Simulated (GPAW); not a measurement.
**One base run on KPdO3 (Pm-3m, 5 atoms in the cell) and variants with one or more settings moved**

```cif
data_KO3Pd
_chemical_formula_sum 'K1 Pd1 O3'
_space_group_name_H-M_alt 'P 1'
_space_group_IT_number 1
_cell_length_a 4.07008
_cell_length_b 4.07008
_cell_length_c 4.07008
_cell_angle_alpha 90.000
_cell_angle_beta 90.000
_cell_angle_gamma 90.000
loop_
_space_group_symop_operation_xyz
  'x, y, z'
loop_
_atom_site_label
_atom_site_type_symbol
_atom_site_fract_x
_atom_site_fract_y
_atom_site_fract_z
_atom_site_occupancy
K1 K 0.00000 0.00000 0.00000 1
Pd1 Pd 0.50000 0.50000 0.50000 1
O1 O 0.50000 0.50000 0.00000 1
O2 O 0.00000 0.50000 0.50000 1
O3 O 0.50000 0.00000 0.50000 1
```
Moments meant for the start (each program seeds them in its own way; μB, in the order of the atoms K Pd O O O): 0.0 1.0 0.0 0.0 0.0.

Base run A: PBEsol, GPAW PAW datasets PBEsol (made by gpaw-setup) run with GPAW, self-consistent single point.

Its settings: spinpol = true; mode = pw; ecut = 900 eV; xc = PBEsol; kpts = 5 5 5; mesh shift (steps) = 0 0 0; occupations.name = methfessel-paxton; occupations.width = 0.272 eV; occupations.order = 1; nbands = -13; convergence.density = 1e-05 e/electron; convergence.energy = 1e-05 eV/electron; symmetry.symmorphic = false; symmetry.tolerance = 0.0005; maxiter = 150.

The starting cell comes from a database of computed structures (which also holds hypothetical and non-ambient phases and stackings), without a prior relaxation at this level. With one magnetic atom in the cell only a parallel order is possible.

ΔF is the free energy per atom less that of run A. 

Runs:
- B: occupations.width: 0.272 eV → 0.8 eV
- C: occupations.name: methfessel-paxton → marzari-vanderbilt; occupations.width: 0.272 eV → 0.3 eV; occupations.order: 1 → default
- D: lattice scaled by 0.985; ecut: 900 eV → 540 eV
- E: convergence.density: 1e-05 e/electron → 7e-06 e/electron; convergence.energy: 1e-05 eV/electron → 2e-08 eV/electron; convergence.eigenstates: default → 2e-12
- F: mixer.beta: default → 0.4
- G: convergence.density: 1e-05 e/electron → 1e-07 e/electron; convergence.energy: 1e-05 eV/electron → 5e-07 eV/electron; convergence.eigenstates: default → 4e-14
- H: convergence.bands: default → -2

| run | ΔF (meV/atom) | size of the net moment (μB/atom) |
|---|---|---|
| A | 0.00 | 0.41 |
| B | 5.6 | 0.00 |
| C | 43.5 | 0.00 |
| D | 162.4 | 0.00 |
| E | 0.00 | 0.41 |
| F | 44.8 | 0.00 |
| G | 0.00 | 0.41 |
| H | 0.00 | 0.41 |

Run C against A: The free energy goes up by 43.5 meV/atom and the size of the net moment goes from 0.41 to 0.00 μB/atom.

Run F against A: The free energy goes up by 44.8 meV/atom and the size of the net moment goes from 0.41 to 0.00 μB/atom.

Runs B, C, D, F lost their moments and ended non-magnetic. F changes only the density mixing, which can't change the energy of a given state: it stopped on a higher, non-magnetic solution of the same problem as A, and its ΔF is the difference between the two states. The ΔF of B, C and D likewise mix the loss of the moment with the effect of the settings, so they don't measure the settings alone.
